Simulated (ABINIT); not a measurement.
**Worked example: self-consistent single point of a (001) slab of Mg (cut from a parent of space group no. 194; 2 atoms in the cell) in ABINIT**

Level of theory: LDA (PW92), norm-conserving pseudopotentials (PseudoDojo nc-sr-04 LDA standard) (plane waves; ABINIT).

The input file:

```
# Mg, PseudoDojo nc-sr-04 LDA standard
pp_dirpath "./"
pseudos "Mg.upf"
acell 6.0478231013 6.0478231013 31.3641832226
rprim
         1.0000000000   -0.0000000117    0.0000000000
        -0.4999999899    0.8660254096    0.0000000000
         0.0000000000    0.0000000000    1.0000000000
natom 2
ntypat 1
znucl 12
typat 1 1
xcart
         3.0239115710    1.7458561125   18.1360880350
         0.0000000407    3.4917122956   13.2280951876
ecut 42 Ha
occopt 3
tsmear 0.00367493
nband 15
kptopt 1
ngkpt 6 6 1
nshiftk 1
shiftk 0 0 0
nstep 80
toldfe 1.0e-09
diemac 10
prtwf 0
prtden 0
enunit 2
```

Log, with long lists cut:

```
 Symmetries : space group P-3 m 1 (#164); Bravais hP (primitive hexag.)

 -outvars: echo values of preprocessed input variables --------
            acell      6.0478231013E+00  6.0478231013E+00  3.1364183223E+01 Bohr
           diemac      1.00000000E+01
             ecut      4.20000000E+01 Hartree
           enunit           2
              ixc       -1012
         kptrlatt        6    0    0      0    6    0      0    0    1
          kptrlen      3.62869386E+01
            natom           2
            nband          15
            ngfft          36      36     192
             nkpt           7
            nstep          80
             nsym          12
           ntypat           1
           occopt           3
            rprim      1.0000000000E+00 -1.1700000000E-08  0.0000000000E+00
                      -4.9999998990E-01  8.6602540960E-01  0.0000000000E+00
                       0.0000000000E+00  0.0000000000E+00  1.0000000000E+00
          spgroup         164
           toldfe      1.00000000E-09 Hartree
           tsmear      3.67493000E-03 Hartree
            typat      1  1
             xred      6.6666666668E-01  3.3333333337E-01  5.7824200000E-01
                       3.3333333335E-01  6.6666666670E-01  4.2175800000E-01
            znucl       12.00000

== DATASET  1 ==================================================================

 Real(R)+Recip(G) space primitive vectors, cartesian coordinates (Bohr,Bohr^-1):
 R(1)=  6.0478231 -0.0000001  0.0000000  G(1)=  0.1653488  0.0954641  0.0000000
 R(2)= -3.0239115  5.2375685  0.0000000  G(2)=  0.0000000  0.1909283  0.0000000
 R(3)=  0.0000000  0.0000000 31.3641832  G(3)=  0.0000000  0.0000000  0.0318835
 Unit cell volume ucvol=  9.9348834E+02 bohr^3
 Angles (23,13,12)=  9.00000000E+01  9.00000000E+01  1.20000000E+02 degrees

 getcut: wavevector=  0.0000  0.0000  0.0000  ngfft=  36  36 192
         ecut(hartree)=     42.000   => boxcut(ratio)=   2.04039

12 -1012 1 -1 1510                            pspcod,pspxc,lmax,lloc,mmax
     nproj     2     2

   3.69394193E+02                                ecore*ucvol(ha*bohr**3)

_setup2: Arith. and geom. avg. npw (full set) are   12914.028   12914.007

--- !BeginCycle
solver: {iscf: 7, nstep: 80, nline: 4, wfoptalg: 0, }
tolerances: {toldfe: 1.00E-09, }
...

     iter   Etot(hartree)      deltaE(h)  residm     vres2
 ETOT  1  -118.37235042584    -1.184E+02 7.816E-01 4.221E+02
 ETOT  2  -118.52735933763    -1.550E-01 3.387E-03 1.566E+01
 ETOT  3  -118.52875239614    -1.393E-03 8.494E-04 1.492E+01
 ETOT  4  -118.52881603218    -6.364E-05 5.951E-04 5.120E+00
 ETOT  5  -118.52883470084    -1.867E-05 3.596E-05 1.534E+00
 ETOT  6  -118.52884027352    -5.573E-06 3.836E-05 2.081E-01
 ETOT  7  -118.52884043193    -1.584E-07 2.126E-06 3.082E-02
 ETOT  8  -118.52884048906    -5.713E-08 2.770E-06 2.350E-02
 ETOT  9  -118.52884047648     1.258E-08 1.507E-07 2.078E-03
 ETOT 10  -118.52884050815    -3.167E-08 1.746E-07 2.366E-04
 ETOT 11  -118.52884050903    -8.783E-10 1.105E-08 2.686E-06
 ETOT 12  -118.52884050900     2.733E-11 1.371E-08 5.111E-08

 At SCF step   12, etot is converged :
  for the second time, diff in etot=  2.733E-11 < toldfe=  1.000E-09

 Cartesian components of stress tensor (hartree/bohr^3)
  sigma(1 1)=  6.48774439E-05  sigma(3 2)=  0.00000000E+00
  sigma(2 2)=  6.48774439E-05  sigma(3 1)=  0.00000000E+00
  sigma(3 3)= -1.68631987E-05  sigma(2 1)=  1.64781222E-14

 ----iterations are completed or convergence reached----

 reduced coordinates (array xred) for    2 atoms
       0.666666666681      0.333333333368      0.578242000000
       0.333333333348      0.666666666702      0.421758000000
 cartesian forces (eV/Angstrom) at end:
    1      0.00000000000000    -0.00000000000000     0.17845061858447
    2     -0.00000000000000     0.00000000000000    -0.17845061858447
 frms,max,avg= 1.0302851E-01 1.7845062E-01   0.000E+00  0.000E+00  0.000E+00 e/A
 length scales=  6.047823101300  6.047823101300 31.364183222600 bohr
              =  3.200370146792  3.200370146792 16.597210927441 angstroms
 Fermi (or HOMO) energy (hartree) =  -0.05302   Average Vxc (hartree)=  -0.14314
 Eigenvalues (hartree) for nkpt=   7  k points:
 kpt#   1, nband= 15, wtk=  0.02778, kpt=  0.0000  0.0000  0.0000 (reduced coord)
  -2.83314   -2.83308   -1.63745   -1.63685   -1.63516   -1.63516   -1.63507   -1.63507
  -0.27964   -0.18814   -0.07633    0.03115    0.07464    0.13147    0.13409
      occupation numbers for kpt#   1
   2.00000    2.00000    2.00000    2.00000    2.00000    2.00000    2.00000    2.00000
   2.00000    2.00000    1.99649    0.00000    0.00000    0.00000    0.00000
 prteigrs : prtvol=0 or 1, do not print more k-points.

 Fermi (or HOMO) energy (eV) =  -1.44276   Average Vxc (eV)=  -3.89515
 Eigenvalues (   eV  ) for nkpt=   7  k points:
 kpt#   1, nband= 15, wtk=  0.02778, kpt=  0.0000  0.0000  0.0000 (reduced coord)
 -77.09368  -77.09213  -44.55716  -44.54101  -44.49490  -44.49490  -44.49246  -44.49246
  -7.60929   -5.11967   -2.07713    0.84772    2.03117    3.57745    3.64884
 prteigrs : prtvol=0 or 1, do not print more k-points.

--- !EnergyTerms
comment             : Components of total free energy in Hartree
kinetic             :  6.74620799668826E+01
hartree             :  1.47633360271980E+02
xc                  : -1.52933369390736E+01
Ewald energy        :  5.54546174865054E+01
psp_core            :  3.71815329460624E-01
local_psp           : -3.37864733951173E+02
non_local_psp       : -3.62897910178742E+01
internal            : -1.18525988853293E+02
'-kT*entropy'       : -2.85165570875171E-03
total_energy        : -1.18528840509002E+02
total_energy_eV     : -3.22533377757116E+03
band_energy         : -3.15345553901252E+01
...

-Cartesian components of stress tensor (GPa)         [Pressure= -1.1071E+00 GPa]
- sigma(1 1)=  1.90875998E+00  sigma(3 2)=  0.00000000E+00
- sigma(2 2)=  1.90875998E+00  sigma(3 1)=  0.00000000E+00
- sigma(3 3)= -4.96132352E-01  sigma(2 1)=  4.84803011E-10

 Calculation completed.
```

The run converged in 12 iterations.

The starting cell has typed, rounded lattice constants, without a prior relaxation at this level. The slab is cut from that crystal, and its faces are unrelaxed. Its lattice was rescaled by up to half a per cent.

Cost on one core of a shared machine: roughly 50 s.
